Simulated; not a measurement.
Seebeck coefficient (μV/K, mean over directions) of n-type MoSe$_{2}$ (P6_3/mmc) against carrier density, PBEsol+D3BJ, rigid bands. Computed gap 0.53 eV; densities at which minority carriers matter at this gap, or further valleys turn the trend, are left out. Conductivity mass 0.47 mₑ (harmonic mean over directions), N_c = 4.9e19 cm⁻³ at 300 K.

```csv
electron density,300 K,500 K
3e18 cm⁻³,-454,-521
1e19 cm⁻³,-351,-418
3e19 cm⁻³,-260,-325
1e20 cm⁻³,-167,…
3e20 cm⁻³,-97,…
1e21 cm⁻³,-48,-78
```

Task: Some entries are withheld; supply them.

Result: 
- 1e20 cm⁻³, 500 K: -226
- 3e20 cm⁻³, 500 K: -145

Rigid bands with a gap fixed in temperature, one relaxation time for all states, no polarons or phonon drag, and whether or not such doping can be reached. Spin-orbit coupling is left out. Geometry: cell and atoms relaxed with PBEsol+D3(BJ).
